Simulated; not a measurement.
**K2Te: response to strain**

Take K2Te in the anti-fluorite structure (space group Fm-3m, No. 225) as the base.

```xyz
3
Lattice="0.0000 4.0455 4.0455 4.0455 0.0000 4.0455 4.0455 4.0455 0.0000" Properties=species:S:1:pos:R:3 pbc="T T T"
K      2.0227     2.0227     2.0227
K      6.0682     6.0682     6.0682
Te     0.0000     0.0000     0.0000
```

Strains are applied to the cell and any free atomic positions relax.

All numbers come from PBEsol/PAW, no spin-orbit coupling.

Notes on the quantities. energy relative to the base: free energy F.

| isotropic strain (%) | energy relative to the base (meV/atom) |
|---|---|
| -3 | 17.9 |
| -1.5 | 4.3 |
| -1 | 1.9 |
| 0 | 0.0 |
| 0.5 | 0.4 |
| 1 | ? |
| 2 | 6.5 |
| 2.5 | 10.0 |
| 3 | 14.2 |

**Question.** Fit ΔE = Aε² + Bε³ (ε in %) to the rows shown and predict the withheld row.

**Answer.** Least squares on the printed values gives A = 1.78 and B = -0.070 meV/atom (largest residual 0.1 meV/atom); this predicts 1.7 meV/atom, and the run gives 1.7 meV/atom, in agreement.

No phonon test of stability was made.
